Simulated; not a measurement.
Starting geometry of a relaxation of a model of amorphous Hf18O41P2, as a machine-learned potential (CHGNet) left it. It is a model cell: composition and starting density were chosen by hand, and all elements were melted together.

```
CELL_PARAMETERS angstrom
      9.27935     0.00000     0.00000
      0.00000     9.27935     0.00000
      0.00000     0.00000     9.27935
ATOMIC_POSITIONS crystal
  Hf 0.88667 0.37830 0.81709
  Hf 0.47817 0.70601 0.33808
  Hf 0.47809 0.48301 0.62248
  Hf 0.72371 0.96338 0.90542
  Hf 0.30647 0.32791 0.25194
  Hf 0.54674 0.29508 0.95879
  Hf 0.80503 0.68085 0.60138
  Hf 0.35695 0.83086 0.74246
  Hf 0.01779 0.34901 0.45360
  Hf 0.61067 0.63965 0.98177
  Hf 0.03028 0.76515 0.93321
  Hf 0.98494 0.00972 0.68267
  Hf 0.28644 0.03369 0.45970
  Hf 0.08725 0.12564 0.07999
  Hf 0.65046 0.42175 0.32095
  Hf 0.40309 0.96177 0.11620
  Hf 0.63193 0.14279 0.62240
  Hf 0.22441 0.46166 0.90729
  O  0.04316 0.27846 0.92729
  O  0.40698 0.70816 0.58176
  O  0.21457 0.95431 0.00168
  O  0.52416 0.29907 0.19387
  O  0.72470 0.42864 0.96676
  O  0.60517 0.32568 0.51362
  O  0.49816 0.28740 0.74869
  O  0.23041 0.52333 0.15173
  O  0.45533 0.92888 0.33915
  O  0.63822 0.59797 0.19680
  O  0.45618 0.02473 0.60668
  O  0.03585 0.00881 0.45552
  O  0.24624 0.24425 0.46313
  O  0.27770 0.45667 0.70457
  O  0.44791 0.49893 0.94314
  O  0.25023 0.74713 0.31553
  O  0.08369 0.54761 0.37815
  O  0.92201 0.01257 0.21104
  O  0.45992 0.75762 0.11713
  O  0.76978 0.07903 0.43420
  O  0.79676 0.76983 0.97220
  O  0.19894 0.96752 0.66587
  O  0.96904 0.78331 0.71512
  O  0.56543 0.07093 0.02208
  O  0.30332 0.27292 0.02220
  O  0.85137 0.82034 0.41251
  O  0.84558 0.35728 0.34261
  O  0.08790 0.28182 0.23747
  O  0.23461 0.70199 0.86674
  O  0.65332 0.59266 0.73997
  O  0.41354 0.48872 0.38570
  O  0.64484 0.61182 0.46336
  O  0.75545 0.94951 0.68841
  O  0.95594 0.99564 0.90948
  O  0.90966 0.49377 0.61444
  O  0.53608 0.83788 0.86591
  O  0.73468 0.18765 0.82583
  O  0.00958 0.54543 0.89703
  O  0.03811 0.70998 0.15216
  O  0.26838 0.08970 0.23651
  O  0.96202 0.22600 0.64215
  P  0.14605 0.63436 0.25111
  P  0.88707 0.97823 0.37124
```

Calculation: PBE, scalar-relativistic without spin-orbit coupling (plane waves to 420 eV, PAW). Sampling: the zone centre alone; Fermi-Dirac width 0.02 eV; no spin polarisation. The cell may change its volume and shape.

Cut-offs for bonds: Hf-Hf 3.34 Å, Hf-O 2.60 Å, Hf-P 2.85 Å, O-O 1.58 Å, O-P 2.08 Å, P-P 2.50 Å. Two cations that share two anions don't count as bonded, nor two that share one unless they lie closer than Hf-Hf 3.25 Å, Hf-P 2.77 Å, P-P 2.29 Å.

Problem. What does the relaxation do?

Solution. The energy falls by 21 meV/atom in 28 steps, and the largest force component goes from 0.38 to 0.008 eV/Å. The run converged. The volume changes by -1.3 %, to 788.4 Å³ (the energy change holds a step of up to some meV/atom where a fresh plane-wave basis is taken at the new cell). Stress components of up to 0.0 GPa stay. Mean coordination at one set of cut-offs (metal atoms count anions alone where O, N, F or Cl are present): Hf 6.28 to 6.39, O 2.95 to 3.00, P 4.00 to 4.00.

Problem. Which 6 atoms move most, and how (Å, apart from the cell's own change and a common shift)?

Solution. 
```tsv
atom	dx	dy	dz
O21	0.63	0.43	-0.65
O30	-0.49	0.56	-0.36
O36	-0.76	-0.16	-0.22
Hf14	0.49	0.14	-0.40
O58	-0.19	-0.54	-0.23
O40	-0.16	-0.28	-0.45
```
